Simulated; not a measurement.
Consider a periodic stack without vacuum, rock-salt PbS (0 0 1) on zinc-blende GaSb (0 0 1) (film strained to the substrate, started from cuts of the bulks and a machine-learned relaxation; slabs Ga5Sb6 and Pb4S4, which can lie off the formulas): substrate slab Ga5Sb6, film Pb4S4, surface cells [[1, 0], [1, 1]] and [[1, 0], [1, 1]], film strained by +3.4 and +3.4 %, outermost planes Sb/Sb and PbS/PbS as cut, which need not be the usual terminations and can put a slab off its formula. Its start:

```yaml
crystal:
  lattice:
    - [4.39298, 0.00000, 0.02974]
    - [0.00000, 4.39298, 0.00471]
    - [-1.99270, -0.33391, 28.99851]
  atoms:
    - { symbol: Ga, position: [0.10945, 0.01562, 0.19932] }
    - { symbol: Ga, position: [0.57704, 0.50301, 0.09172] }
    - { symbol: Ga, position: [0.20605, 0.03438, 0.41315] }
    - { symbol: Ga, position: [0.65656, 0.52511, 0.30648] }
    - { symbol: Ga, position: [0.74639, 0.53870, 0.52057] }
    - { symbol: Sb, position: [0.09871, 0.51160, 0.14612] }
    - { symbol: Sb, position: [0.56208, 0.99904, 0.03794] }
    - { symbol: Sb, position: [0.17973, 0.53028, 0.35954] }
    - { symbol: Sb, position: [0.63256, 0.02089, 0.25342] }
    - { symbol: Sb, position: [0.26277, 0.50542, 0.57448] }
    - { symbol: Sb, position: [0.72701, 0.03441, 0.46662] }
    - { symbol: Pb, position: [0.21796, 0.64170, 0.76019] }
    - { symbol: Pb, position: [0.69181, 0.12730, 0.65454] }
    - { symbol: Pb, position: [0.25090, 0.63407, 0.95827] }
    - { symbol: Pb, position: [0.74769, 0.14756, 0.85639] }
    - { symbol: S, position: [0.70760, 0.15936, 0.75241] }
    - { symbol: S, position: [0.16156, 0.68948, 0.65802] }
    - { symbol: S, position: [0.79206, 0.20147, 0.95179] }
    - { symbol: S, position: [0.24675, 0.66526, 0.85512] }
```

The start was prepared with a machine-learned potential, and the result is one local minimum, with the in-plane cell held and forces under 0.04 eV/Å; the film can end far from its bulk form.

Computed with PBE (plane waves to 420 eV, PAW). Scalar-relativistic, without spin–orbit coupling. Its k-point mesh 5×5×1, Fermi–Dirac width 0.05 eV.

Predict the relaxed interface.


- period = 29.78 Å
- heights between the nearest atoms of the two slabs at the two interfaces = 2.37 and 2.81 Å
- Pb–Sb contacts across the interfaces within 1.22 times the sum of covalent radii = 1, mean 3.17 Å
- S–Sb contacts across the interfaces within 1.22 times the sum of covalent radii = 1, mean 2.55 Å
- spin-polarised check at this geometry = the starting moments are not kept; only a weak 0.15 μB per cell remains, with the energy unchanged to 0.01 eV
- slope of the mean potential energy in the substrate = -2.0 MV/cm × e
